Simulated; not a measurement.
Worked sum: reaction energy

Subject: the reaction energy. Reaction: V3Si (A15 (Cr3Si type)) + 5 Si (diamond) → 3 VSi2 (P6₂22). A negative value means that the right-hand side lies lower.

VSi2 (P6₂22), 9 atoms in the cell; spin state with PBE: no moments. Conventional cell: a = b = 4.5655 Å, c = 6.3686 Å, α = β = 90.00°, γ = 120.00°.

V3Si (A15 (Cr3Si type), Pm-3n), 8 atoms in the cell; spin state with PBE: no moments. Conventional cell: a = b = c = 4.7023 Å, α = β = γ = 90.00°.

Setting: static, neutral cells (PAW) whose structures rest at the PBE level. The program runs with its PAW set soft_1. Other levels take these structures. The lattices are those relaxed with PBE, so at other levels the solids can be strained, which adds to the spread. A dispersion term (D3(BJ), or D4 for r2SCAN) was computed beside these levels and is taken off wherever the name lacks it. Space groups of crystals are read within 0.01 Å.

Total energies of the cells in eV, at zero smearing width. They compare only within one column; the weights balance every element.

```json
[
 {"cell": "VSi2 (P6₂22)", "atoms": "9", "weight": "+2", "PBE": "-12556.45285", "PBE+D3(BJ)": "-12561.48420"},
 {"cell": "V3Si (A15 (Cr3Si type))", "atoms": "8", "weight": "−1", "PBE": "-18749.84390", "PBE+D3(BJ)": "-18754.99972"},
 {"cell": "Si (diamond)", "atoms": "2", "weight": "−5", "PBE": "-1271.62301", "PBE+D3(BJ)": "-1272.23847"}
]
```

PBE: 2 × (-12556.45285) − (-18749.84390) − 5 × (-1271.62301) = -4.947 eV; dividing by 2 gives -2.47 eV.

PBE+D3(BJ): 2 × (-12561.48420) − (-18754.99972) − 5 × (-1272.23847) = -6.776 eV; dividing by 2 gives -3.39 eV.

What follows from the PBE value: Per mole of the reaction as written, -2.473 eV × 96.485 = -238.6 kJ.
